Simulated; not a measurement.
The reference is IrO$_{2}$ in the rutile structure (space group P4_2/mnm, No. 136).

```
CELL_PARAMETERS angstrom
      4.48763     0.00000     0.00000
      0.00000     4.48763     0.00000
      0.00000     0.00000     3.16169
ATOMIC_POSITIONS crystal
  Ir 0.00000 0.00000 0.00000
  Ir 0.50000 0.50000 0.50000
  O  0.30859 0.30859 0.00000
  O  0.80859 0.19141 0.50000
  O  0.19141 0.80859 0.50000
  O  0.69141 0.69141 0.00000
```

Cartesian axes are those of the cell as printed.

Computed with r2SCAN (PAW; 500 eV plane waves; no spin-orbit coupling), earlier PAW set.

Before the change:

Pressure: 0.0 GPa

Now apply this change: uniaxial strain ε_zz = +2.77 %, all other strain components held at zero, atoms relaxed at fixed cell.

Estimate the effect on the energy relative to the base.

The energy goes up by 16 meV/atom.

Predict the new pressure.

The pressure (mean of the normal stresses, compression positive) goes from zero to -9.2 GPa.

Without a gap, meshes like the base's 11×11×15 leave anisotropic stresses uncertain by several tenths of a GPa, and small strain energies with them. Stability against distortions was not tested. No Hubbard U is applied, and correlation can decide whether such a compound is a metal. All final runs are without spin polarisation.
